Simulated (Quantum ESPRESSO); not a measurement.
**A series of runs on ZnSb₂O₄ (C2, 14 atoms in the cell)**

```
Zn(SbO2)2
1.0
    6.26298    -1.70084     0.00000
    6.26298     1.70084     0.00000
   -5.45864     0.00000    10.71906
Zn Sb O
2 4 8
Direct
  0.67346   0.67502   0.71747
  0.32498   0.32654   0.28253
  0.36093   0.35375   0.65928
  0.64625   0.63907   0.34072
  0.87186   0.89684   0.05706
  0.10316   0.12814   0.94294
  0.14213   0.13087   0.24016
  0.86913   0.85787   0.75984
  0.58130   0.55452   0.79958
  0.44548   0.41870   0.20042
  0.82308   0.81434   0.36237
  0.18566   0.17692   0.63763
  0.28986   0.25594   0.92544
  0.74406   0.71014   0.07456
```

Base run A: LDA (PZ), GBRV 1.5 ultrasoft (LDA) pseudopotentials (Quantum ESPRESSO), self-consistent single point.

Its settings: ecutwfc = 50 Ry; ecutrho = 250 Ry; occupations = fixed; potentials = {Zn: zn_lda_v1.uspp.F.UPF, Sb: sb_lda_v1.4.uspp.F.UPF, O: o_lda_v1.2.uspp.F.UPF}; K_POINTS = automatic 5 5 2 0 0 0; nbnd = 78; conv_thr = 1e-09 Ry.

The starting cell comes from a database of computed structures (which also holds hypothetical and non-ambient phases and stackings), without a prior relaxation at this level. Spin-orbit coupling is off. In the base run, with a pressure of about -8 GPa the cell is away from its equilibrium volume at this level. In the base run, forces exceed 1 eV/Å.

ΔF is the free energy per atom less that of run A. Runs B to F have a cutoff too low for converged energies and pressures: run F, at the cell of run A, shows that the cutoff alone raises the energy by 298.7 meV/atom and takes the pressure from -8.22 to -33.71 GPa (Pulay stress). The effect of the lattice scaling is to be read against F, not A, and the pressures of B to F are not physical. 

```tsv
run	change	ΔF (meV/atom)	pressure (GPa)	largest force (eV/Å)	gap on the mesh (eV)
A	base	0.00	-8.22	1.230	2.069
B	lattice scaled by 0.97; ecutwfc: 50 Ry → 30 Ry; ecutrho: 250 Ry → 150 Ry	272.4	-25.59	0.738	2.094
C	lattice scaled by 0.985; ecutwfc: 50 Ry → 30 Ry; ecutrho: 250 Ry → 150 Ry	273.1	-30.17	0.530	2.088
D	lattice scaled by 1.015; ecutwfc: 50 Ry → 30 Ry; ecutrho: 250 Ry → 150 Ry	343.5	-36.25	1.844	2.046
E	lattice scaled by 1.03; ecutwfc: 50 Ry → 30 Ry; ecutrho: 250 Ry → 150 Ry	408.1	-38.22	2.377	2.011
F	ecutwfc: 50 Ry → 30 Ry; ecutrho: 250 Ry → 150 Ry	298.7	-33.71	1.228	2.073
```

Run E against A: The free energy rises by 408 meV/atom, the pressure goes from -8.22 to -38.22 GPa, the largest force goes from 1.230 to 2.377 eV/Å and the gap on the mesh goes from 2.069 to 2.011 eV.

Run C against A: The free energy rises by 273 meV/atom, the pressure goes from -8.22 to -30.17 GPa, the largest force goes from 1.230 to 0.530 eV/Å and the gap on the mesh goes from 2.069 to 2.088 eV.
